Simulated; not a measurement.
We consider LaCuO2 (R-3m, No. 166, 4 atoms in the cell; start mp-20072), described by PBEsol (plane waves, PAW).

Run with plane-wave cutoff 500 eV, 12×12×12 k mesh, Fermi–Dirac smearing 0.05 eV, no spin polarisation, scalar-relativistic PAW data made under PBE.

Cell (relaxed at this level):

```yaml
crystal:
  lattice:
    - [1.91192, 1.10385, 5.58578]
    - [-1.91192, 1.10385, 5.58578]
    - [0.00000, -2.20770, 5.58578]
  atoms:
    - { symbol: La, position: [0.50000, 0.50000, 0.50000] }
    - { symbol: Cu, position: [0.00000, 0.00000, 0.00000] }
    - { symbol: O, position: [0.10671, 0.10671, 0.10671] }
    - { symbol: O, position: [0.89329, 0.89329, 0.89329] }
```

**Question.** Give the computed band gap.

**Answer.** 
- band gap = 2.38 eV (on the SCF k mesh)

Note: the relaxation could not lower the start's symmetry, so the cell can be a saddle point above a distorted one.

Spin–orbit coupling is not included.

The computed numbers hold no vibrational or temperature effects.

Computing time: around 3 core-minutes (rough).

A start named mp-… is a Materials Project structure, which need not be a measured phase.
